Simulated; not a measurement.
# (Al,Nb)N: AlNb$_{3}$N$_{4}$

A 16-atom cell of (Al,Nb)N started in the rock salt structure, site fractions Al 0.250, Nb 0.750, short-range order -0.11 in the first shell of the mixed sites (0 is random, a negative value favours unlike neighbours), a small quasi-random (SQS) arrangement, relaxed from a start without symmetry (P1) to space group C2/m.

The mixing enthalpy is taken against the end members in the rock salt type (which need not be the stable form of AlN and NbN), relaxed in the same cell and mesh, with NbN held in the symmetric form, which may not be a minimum.

Level of theory: PBE (plane waves to 420 eV, PAW). No spin–orbit coupling; the runs are not spin-polarised. Its k-point mesh 5×5×5, Fermi–Dirac width 0.05 eV.

| Property | Result |
|---|---|
| volume per atom | 10.35 Å³ |
| N–Nb bonds | 2.232 Å on average, from 2.133 to 2.378 (36) |
| Al–N bonds | 2.056 Å on average, from 2.034 to 2.067 (12) |
| mixing enthalpy per site of the mixed sublattice | 86 meV |
| departure of the mean lattice parameter from Vegard's line | +0.6 % |

```yaml
crystal:
  lattice:
    - [0.00001, 4.42360, 4.42349]
    - [4.41010, 0.02813, 4.39537]
    - [4.33045, 4.31249, 0.11113]
  atoms:
    - { symbol: Nb, position: [0.01548, 0.99559, 0.97356] }
    - { symbol: Nb, position: [0.00719, 0.99283, 0.52151] }
    - { symbol: Nb, position: [0.99280, 0.50679, 0.97846] }
    - { symbol: Nb, position: [0.98462, 0.50442, 0.52644] }
    - { symbol: Al, position: [0.49136, 0.00710, 0.01051] }
    - { symbol: Nb, position: [0.47801, 0.99327, 0.52153] }
    - { symbol: Nb, position: [0.52157, 0.50711, 0.97851] }
    - { symbol: Al, position: [0.50896, 0.49287, 0.48949] }
    - { symbol: N, position: [0.25668, 0.24672, 0.23979] }
    - { symbol: N, position: [0.27881, 0.25001, 0.75000] }
    - { symbol: N, position: [0.27421, 0.74999, 0.25001] }
    - { symbol: N, position: [0.27600, 0.71107, 0.73690] }
    - { symbol: N, position: [0.74321, 0.25328, 0.26021] }
    - { symbol: N, position: [0.72133, 0.25000, 0.74998] }
    - { symbol: N, position: [0.72583, 0.75001, 0.24999] }
    - { symbol: N, position: [0.72392, 0.78893, 0.76309] }
```
